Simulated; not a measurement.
# SrPtAs: pressure series

Start from SrPtAs (space group P6_3/mmc, No. 194; a = 4.236 Å, c = 8.927 Å; a cell from a computed database, its experimental status unchecked).

Cell and atoms are relaxed at each pressure.

Calculations: PBEsol (plane waves to 420 eV, PAW, no SOC).

Notes on the quantities. enthalpy: H = E + PV relative to the base's energy.

```csv
case,lattice parameter a,enthalpy
base,4.236 Å,–
pressure 0.3 GPa,4.233 Å,+0.04 eV/atom
pressure 0.7 GPa,4.229 Å,+0.10 eV/atom
pressure 1.5 GPa,4.222 Å,+0.21 eV/atom
pressure 3 GPa,4.210 Å,+0.42 eV/atom
```

Load acts through the strain it causes; cell and atoms are relaxed under it. Stability against distortions was not tested. The final runs are not spin-polarised.

The program is a code for electronic structure.
